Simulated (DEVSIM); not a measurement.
Device: TiN/Al2O3/p-Ge capacitor, at 300 K.

```tsv
layer (left to right)	material	thickness (nm)	Na (cm⁻³)
1	Al2O3	6.00	-
2	Ge	7700	5.9e15
```

Metal gate on the left, work function 4.7 eV. Fixed charge at the semiconductor interface 3.5e11 cm⁻² (in units of +e); interface traps 1e10 cm⁻² eV⁻¹, uniform in energy, neutral level at 0.3 of the gap above the valence band.

The device is made up for the run: typed textbook-type constants, with dimensions and the other settings drawn at random. Values at 300 K.

| parameter | Al2O3 | Ge |
|---|---|---|
| gap (eV) | 6.8 | 0.664 |
| affinity (eV) | 1.35 | 4 |
| permittivity | 9 | 16 |
| Nc (cm⁻³) | - | 1.04e19 |
| Nv (cm⁻³) | - | 6e18 |

Model (solved in DEVSIM): 1D Poisson equation in equilibrium, Boltzmann statistics, complete ionisation; no quantum confinement or tunnelling. Metal contacts follow the ideal Schottky-Mott rule: no Fermi-level pinning, no interface dipoles.

**Question.** Give the band bending (positive: bands bend down) and minority sheet density.

**Answer.** 
| Vg (V) | ψs (V) | minority carriers (cm⁻²) |
|---|---|---|
| -0.2 | -0.178 | < 1e8 |
| -0.05 | -0.136 | < 1e8 |
| 0.1 | -0.057 | < 1e8 |
| 0.25 | 0.069 | < 1e8 |
| 0.4 | 0.210 | 5.1e8 |
| 0.55 | 0.348 | 5.9e10 |
| 0.7 | 0.431 | 6.0e11 |
| 0.85 | 0.471 | 1.5e12 |
